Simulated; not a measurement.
Some atoms of an NVE trajectory of WSi2 (C11b type), cell Si36W18, started from the crystal, held near 7 GPa [in the run: it stayed crystalline; mean temperature 293 K (target 300 K); density 9.95 g/cm³]; time step 2.0 fs, velocity Verlet. Level of theory: PBE (plane waves, PAW). On the run's last frame a denser k-mesh moved the forces by 0.055 eV/Å rms, the static pressure by 0.09 GPa and the free energy by 2 meV/atom, which is about how far such values are converged.

```
atom  mass (u)                x y z (Å)                       v (Å/fs)                 F (eV/Å)
----  --------  -----------------------  -----------------------------  -----------------------
Si1     28.085  1.61808 1.60971 1.40239  -0.006853 -0.002512 -0.000184   -0.6278 -0.0673 0.1716
W6     183.840  1.60649 1.69136 4.06775   -0.000443 -0.000995 0.000511  -0.8706 -0.4802 -0.9300
W12    183.840  1.53869 4.89937 4.00011    -0.000559 0.000570 0.001212    0.6536 -0.9070 0.1352
W30    183.840  4.76608 4.80770 4.02058    0.001853 0.000130 -0.001184    0.5898 -0.2966 0.0341
Si33    28.085  3.22398 6.39631 5.24150    0.004422 0.003832 -0.002602    -0.5321 0.7822 1.0285
Si37    28.085  7.98109 1.62107 1.39315  -0.000112 -0.004181 -0.002034     0.2205 0.0676 0.0234
Si46    28.085  8.07019 4.84102 6.71232    0.005061 -0.000550 0.005023   -0.8660 0.3568 -0.9995
Si49    28.085  7.93680 8.09248 1.44125   -0.003459 0.000799 -0.000927   0.1278 -0.6231 -0.1731
```

Problem. Give their positions one step later.

Solution. x' = x + vΔt + FΔt²/(2m), with 1 eV/(Å·u) = 0.0096485 Å/fs².
```csv
atom,x' y' z' (Å)
Si1,1.60395 1.60464 1.40214
W6,1.60552 1.68932 4.06867
W12,1.53764 4.90041 4.00255
W30,4.76984 4.80793 4.01821
Si33,3.23245 6.40451 5.23701
Si37,7.98102 1.61275 1.38910
Si46,8.07972 4.84017 6.72168
Si49,7.92997 8.09365 1.43927
```
